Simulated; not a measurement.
Step 1 of the relaxation of C interstitial in fcc Pd, charge 0: positions (Å) and forces (eV/Å). Method: PBE, PAW (plane waves to 420 eV). 6×6×6 shifted k-points, no spin polarisation. The relaxation began from host sites. No random moves were made, so the site's symmetry is held. Other starts of this defect can end lower.

```
33
Lattice="7.8874 0.0000 0.0000 0.0000 7.8874 0.0000 0.0000 0.0000 7.8874" Properties=species:S:1:pos:R:3:forces:R:3 pbc="T T T"
Pd     0.0000     0.0000     0.0000    0.0000    0.0000   -1.1849
Pd     0.0000     1.9718     1.9718    0.0000    1.1849    0.0000
Pd     1.9718     0.0000     1.9718    1.1849    0.0000    0.0000
Pd     1.9718     1.9718     0.0000    0.2123    0.2123   -0.2123
Pd     0.0000     0.0000     3.9437    0.0000    0.0000    1.1849
Pd     0.0000     1.9718     5.9155    0.0000    0.0131    0.0000
Pd     1.9718     0.0000     5.9155    0.0131    0.0000    0.0000
Pd     1.9718     1.9718     3.9437    0.2123    0.2123    0.2123
Pd     0.0000     3.9437     0.0000    0.0000    0.0000   -0.0131
Pd     0.0000     5.9155     1.9718    0.0000   -1.1849    0.0000
Pd     1.9718     3.9437     1.9718    0.0131    0.0000    0.0000
Pd     1.9718     5.9155     0.0000    0.2123   -0.2123   -0.2123
Pd     0.0000     3.9437     3.9437    0.0000    0.0000    0.0131
Pd     0.0000     5.9155     5.9155    0.0000   -0.0131    0.0000
Pd     1.9718     3.9437     5.9155   -0.0549    0.0000    0.0000
Pd     1.9718     5.9155     3.9437    0.2123   -0.2123    0.2123
Pd     3.9437     0.0000     0.0000    0.0000    0.0000   -0.0131
Pd     3.9437     1.9718     1.9718    0.0000    0.0131    0.0000
Pd     5.9155     0.0000     1.9718   -1.1849    0.0000    0.0000
Pd     5.9155     1.9718     0.0000   -0.2123    0.2123   -0.2123
Pd     3.9437     0.0000     3.9437    0.0000    0.0000    0.0131
Pd     3.9437     1.9718     5.9155    0.0000   -0.0549    0.0000
Pd     5.9155     0.0000     5.9155   -0.0131    0.0000    0.0000
Pd     5.9155     1.9718     3.9437   -0.2123    0.2123    0.2123
Pd     3.9437     3.9437     0.0000    0.0000    0.0000    0.0549
Pd     3.9437     5.9155     1.9718    0.0000   -0.0131    0.0000
Pd     5.9155     3.9437     1.9718   -0.0131    0.0000    0.0000
Pd     5.9155     5.9155     0.0000   -0.2123   -0.2123   -0.2123
Pd     3.9437     3.9437     3.9437    0.0000    0.0000   -0.0549
Pd     3.9437     5.9155     5.9155    0.0000    0.0549    0.0000
Pd     5.9155     3.9437     5.9155    0.0549    0.0000    0.0000
Pd     5.9155     5.9155     3.9437   -0.2123   -0.2123    0.2123
C      0.0000     0.0000     1.9718    0.0000    0.0000    0.0000
```

The cell's energy here lies 0.22 eV above the relaxed end, reached after 4 steps.
